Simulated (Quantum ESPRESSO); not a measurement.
Checking a run of Quantum ESPRESSO on CdS (P6_3mc, 12 atoms in the cell). The aim is a self-consistent single point with DFT, PBE, plane waves, GBRV 1.5 ultrasoft (PBE) pseudopotentials.

Cell that was meant: a = 4.1674 Å, b = 4.1674 Å, c = 20.4492 Å, α = 90.00°, β = 90.00°, γ = 120.00°.

Part of the input:

```fortran
   degauss = 0.0036749,
/
&electrons
   conv_thr = 1.0d-3,
   mixing_beta = 0.3,
/
ATOMIC_SPECIES
```

Output, abridged:

```
     Message from routine setup:
     using ibrav=0 with symmetry is DISCOURAGED, use correct ibrav instead
     G-vector sticks info
   [... lines left out ...]
        k(    2) = (   0.0000000   0.2886751   0.0000000), wk =   0.7500000
        k(    3) = (   0.0000000  -0.5773503   0.0000000), wk =   0.3750000
        k(    4) = (   0.2500000   0.4330127   0.0000000), wk =   0.7500000

     Dense  grid:    99227 G-vectors     FFT dimensions: (  36,  36, 180)

     Smooth grid:    70811 G-vectors     FFT dimensions: (  32,  32, 160)

     Initial potential from superposition of free atoms

     starting charge     104.9995, renormalised to     108.0000

     negative rho (up, down):  1.337E-01 0.000E+00
     Self-consistent Calculation

     iteration #  1     ecut=    40.00 Ry     beta= 0.30

---- Real-time Memory Report at c_bands before calling an iterative solver
           368 MiB given to the printing process from OS
           134 MiB allocation reported by mallinfo(arena+hblkhd)
------------------

     Threshold (ethr) on eigenvalues was too large:
     Diagonalizing with lowered threshold

---- Real-time Memory Report at c_bands before calling an iterative solver
           442 MiB given to the printing process from OS
   [... lines left out ...]
           166 MiB allocation reported by mallinfo(arena+hblkhd)
------------------

     negative rho (up, down):  1.329E-01 0.000E+00

     total energy              =    -833.49030080 Ry
     estimated scf accuracy    <       0.01324366 Ry

     iteration #  4     ecut=    40.00 Ry     beta= 0.30

---- Real-time Memory Report at c_bands before calling an iterative solver
           455 MiB given to the printing process from OS
           168 MiB allocation reported by mallinfo(arena+hblkhd)
------------------

     negative rho (up, down):  1.331E-01 0.000E+00
     End of self-consistent calculation

     the Fermi energy is     5.4926 ev

!    total energy              =    -833.49075518 Ry
     estimated scf accuracy    <       0.00069040 Ry
     smearing contrib. (-TS)   =       0.00000000 Ry
     internal energy E=F+TS    =    -833.49075518 Ry

     convergence has been achieved in   4 iterations

     negative rho (up, down):  1.331E-01 0.000E+00

     Forces acting on atoms (cartesian axes, Ry/au):

     atom    1 type  1   force =    -0.00000000    0.00000000   -0.00060826
     atom    2 type  1   force =     0.00000000   -0.00000000   -0.00060826
     atom    3 type  1   force =     0.00000000   -0.00000000   -0.00434178
     atom    4 type  1   force =     0.00000000   -0.00000000   -0.00434178
   [... lines left out ...]
     Total force =     0.008147     Total SCF correction =     0.010926
   [... lines left out ...]

     negative rho (up, down):  1.331E-01 0.000E+00
          total   stress  (Ry/bohr**3)                   (kbar)     P=      -23.90
  -0.00015037  -0.00000000   0.00000000          -22.12       -0.00        0.00
  -0.00000000  -0.00015037   0.00000000           -0.00      -22.12        0.00
   0.00000000   0.00000000  -0.00018663            0.00        0.00      -27.45

   JOB DONE.
```

Q: Can these results be used? Check the input.

A: The run is not sound. The fault is a convergence threshold that is too loose. A loop that stops early leaves an energy error of second order in the density error, but errors of first order in forces and stress. To fix it, tighten the threshold. The run converged in 4 iterations without an error; against the sound input the free energy hardly moves (within 1 meV/atom), the pressure goes from 1.00 to -2.39 GPa, the largest force goes from 0.063 to 0.112 eV/Å and the gap on the mesh hardly changes (1.059 to 1.067 eV). The full log also holds: “SCF correction compared to forces is large: reduce conv_thr to get better values”.

An input that runs soundly differs in these lines (not the only fix; some lines may just follow from the change or write a value another way):
```diff
-   conv_thr = 1.0d-3,
+   conv_thr = 1.0d-9,
```

With that input, the run converged in 12 iterations: free energy E − TS -11340.2268 eV; top of the valence band (on the code's own zero) 5.23 eV; gap on the k-point mesh 1.06 eV; pressure 1.00 GPa; largest force (vector length) 0.063 eV/Å (DFT, PBE, plane waves, GBRV 1.5 ultrasoft (PBE) pseudopotentials).

On the sound input: the starting cell was generated: these elements placed on a structure prototype, without a prior relaxation; it need not be a known phase or ordering of this composition. Its lattice was rescaled by a random factor within 2.5 % of one.
